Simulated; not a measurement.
Al2Au: response to strain

Base system: Al₂Au (space group Fm-3m, No. 225; a = 6.0611 Å; relaxed with 0.1 eV smearing). Axes: x, y, z lie along the cube axes.

Strains are applied to the cell and any free atomic positions relax.

All numbers come from PBE, spin-orbit coupling left out.

Notes on the quantities. energy relative to the base: free energy F.

```tsv
uniaxial strain ε_zz (%)	energy relative to the base (meV/atom)
-3	7.8
-2.5	5.3
-2	3.4
-1.5	?
-1	0.8
-0.5	0.2
0	0.0
```

Question: Fit ΔE = Aε² + Bε³ (ε in %) to the rows shown and predict the withheld row.

Answer: Least squares on the printed values gives A = 0.793 and B = -0.024 meV/atom (largest residual 0.0 meV/atom); this predicts 1.9 meV/atom, and the run gives 1.9 meV/atom, in agreement.

Whether these cells are dynamically stable was not tested.
